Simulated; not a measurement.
Take Be5Au (space group F-43m, No. 216; a = 6.0725 Å) as the base. Axes: x, y, z lie along the cube axes.

Structures relaxed with Kohn–Sham DFT with the PBEsol functional, run with PAW and 420 eV plane waves, without spin-orbit coupling.

Base:

Simulated powder pattern, Cu Kα1, λ = 1.54056 Å (kinematic, ideal powder, no thermal factors, no anomalous dispersion; the 8 strongest lines at most, above 2 %, up to 2θ = 90°):

```tsv
2θ (°)	I/Imax (%)	hkl
25.38	100	(111)
29.39	54	(200)
42.05	47	(220)
49.76	60	(311)
67.13	21	(331)
69.12	20	(420)
76.84	17	(422)
82.47	19	(511)
```

After one change:

Simulated powder pattern, Cu Kα1, λ = 1.54056 Å (kinematic, ideal powder, no thermal factors, no anomalous dispersion; the 8 strongest lines at most, above 2 %, up to 2θ = 90°):

| 2θ (°) | I/Imax (%) |
|---|---|
| 25.21 | 100 |
| 28.78 | 19 |
| 29.39 | 36 |
| 41.60 | 32 |
| 42.05 | 16 |
| 48.88 | 21 |
| 49.66 | 40 |
| 51.76 | 15 |

Problem. Name the change that was made.
A. isotropic strain −0.95 %
B. uniaxial strain ε_yy = +1.66 %
C. biaxial strain +2.39 %, plane normal [001], relaxed out of plane
D. uniaxial strain ε_zz = +2.08 %

Solution. D, uniaxial strain ε_zz = +2.08 %. Its volume per atom is 9.52 Å³ against 9.33 Å³, and its space group is I-4m2 (No. 119).

Stability against distortions was not tested.
